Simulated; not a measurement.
Functionals compared on N on the 1x1 (0001) surface of W2C (cut with top plane 3 W), one in a 1x1 cell, started at the site 'bridge W-W (span 2.9 Å)', in the program (plane waves, PAW). The structure was relaxed with PBE; the other rows are single points on it, each with its references at the same level. Cutoff 420 eV.

Host crystal: W2C, a metal or without a clear band gap (PBE).

Set-up: 18 atoms, 7.0 Å thick at the start under the adsorbate (thin: gaps and levels are the slab's own); mesh 6x6x1; 0.1 eV smearing; dipole correction on; 8 atoms held, the rest relaxed; held to the start's symmetry, so lower structures may exist; no spin, no spin-orbit, no U, no dispersion correction. At the end it is bonded to 3 W. In PBE it is, or lies within 0.03 eV of, the lowest of the starts that converged. These notes are the PBE run's. Adsorption energies are against ½ N2(g). A negative adsorption energy means that the adsorbate is more stable on the surface than in its reference.

```csv
functional,adsorption energy (eV),work function of the top face (eV),change of the work function (eV),rough cost of the single point
PBE,-2.61,5.27,0.32,–
RPBE,-2.32,5.13,0.31,roughly 100 core-seconds
```

The program is a first-principles code.
